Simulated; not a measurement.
A 16-atom cell of (Zn,Cd)Se started in the zinc blende structure, site fractions Zn 0.500, Cd 0.500, short-range order -0.17 among the nearest mixed sites of the first mixed sublattice (0 is random, a negative value favours unlike neighbours), space group P1 at the end. The mixed sublattice has 8 sites.

The mixing enthalpy is taken against the end members in the zinc blende type (which need not be the stable form of CdSe), relaxed in the same cell and mesh.

Methods: PBE (plane waves to 420 eV, PAW); PBE with spin-orbit coupling (plane waves to 420 eV, PAW). Geometries and values that name no level are of the first. Values not marked SOC have no spin–orbit coupling; PBE gaps are too small against experiment. Its k-point mesh 4×4×4, Fermi–Dirac width 0.01 eV.

```
cell     energy at zero smearing (eV)  PBE gap (eV)
-------  ----------------------------  ------------
ZnSe                       -70316.291         1.150
CdSe                      -109798.369         0.495
CdZnSe2                    -90057.022         0.679
```

Work out the mixing enthalpy per mixed site and the interaction parameter Ω of a regular solution, and the gap bowing b.

With x = 4/8 of the second end member, ΔH = [-90057.022 − 4/8 × (-70316.291) − 4/8 × (-109798.369)] / 8 = 38.5 meV against the separate end members. Ω = ΔH / x(1 − x) = 154 meV. b = [4/8 × 1.150 + 4/8 × 0.495 − 0.679] / x(1 − x) = 0.57 eV, from this one cell.
